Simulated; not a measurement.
# (Hf,Zr)O2: HfZrO$_{4}$

A 48-atom cell of (Hf,Zr)O2 started in the tetragonal zirconia type structure, site fractions Hf 0.500, Zr 0.500, short-range order +0.33 among the nearest mixed sites (0 is random, a negative value favours unlike neighbours), space group Pmn2_1 at the end, an ordered arrangement that its symmetry holds.

Calculation: PBE (plane waves to 420 eV, PAW). Scalar-relativistic, without spin–orbit coupling; PBE gaps are too small against experiment. Its k-point mesh 3×3×2, Fermi–Dirac width 0.01 eV.

```
Quantity                                                                                                                                                                                                                            Result
--------------------------------------------------------  --------------------------------------------------------------------------------------------------------------------------------------------------------------------------------
volume per atom                                                                                                                                                                                                                   11.49 Å³
Hf–O bonds (within 1.22 times the sum of covalent radii)                                                                                                                                      2.173 Å on average, from 2.087 to 2.306 (56)
O–Zr bonds (within 1.22 times the sum of covalent radii)                                                                                                                                      2.180 Å on average, from 2.086 to 2.315 (56)
check of the structure type                               not passed: over a tenth of the atoms count other neighbours than the ideal type within 1.2 times their shortest bond (scaled by covalent radii), so no mixing enthalpy is given
PBE gap over the mesh and listed points off it                                                                                                                                                                                     3.41 eV
```

```
CELL_PARAMETERS angstrom
      7.63002     0.00003    -0.00009
     -0.00001     6.94482    -0.00002
      0.00015    -0.00001    10.40969
ATOMIC_POSITIONS crystal
  Hf 0.24898 0.25073 0.25466
  Zr 0.24993 0.25073 0.75583
  Hf 0.24898 0.75073 0.25466
  Zr 0.24993 0.75073 0.75583
  Hf 0.74898 0.25073 0.25465
  Zr 0.74993 0.25073 0.75583
  Hf 0.74898 0.75073 0.25466
  Zr 0.74993 0.75073 0.75583
  Hf 0.99898 0.00073 0.99411
  Zr 0.99993 0.00073 0.49294
  Hf 0.99898 0.50073 0.99411
  Zr 0.99992 0.50073 0.49294
  Hf 0.49898 0.00073 0.99411
  Zr 0.49993 0.00073 0.49294
  Hf 0.49898 0.50073 0.99411
  Zr 0.49993 0.50073 0.49294
  O  0.32762 0.00073 0.15953
  O  0.17418 0.00073 0.65956
  O  0.32762 0.50073 0.15953
  O  0.17418 0.50073 0.65956
  O  0.82762 0.00073 0.15953
  O  0.67418 0.00073 0.65957
  O  0.82762 0.50073 0.15953
  O  0.67417 0.50073 0.65956
  O  0.24431 0.00073 0.40040
  O  0.25400 0.00073 0.90290
  O  0.24430 0.50073 0.40040
  O  0.25400 0.50073 0.90290
  O  0.74430 0.00073 0.40040
  O  0.75400 0.00073 0.90290
  O  0.74431 0.50073 0.40040
  O  0.75400 0.50073 0.90290
  O  0.07762 0.25073 0.08924
  O  0.92418 0.25073 0.58921
  O  0.07762 0.75073 0.08924
  O  0.92418 0.75073 0.58921
  O  0.57762 0.25073 0.08924
  O  0.42418 0.25073 0.58920
  O  0.57762 0.75073 0.08924
  O  0.42417 0.75073 0.58920
  O  0.00400 0.25073 0.34587
  O  0.99431 0.25073 0.84837
  O  0.00400 0.75073 0.34586
  O  0.99430 0.75073 0.84837
  O  0.50400 0.25073 0.34586
  O  0.49430 0.25073 0.84836
  O  0.50400 0.75073 0.34586
  O  0.49431 0.75073 0.84837
```
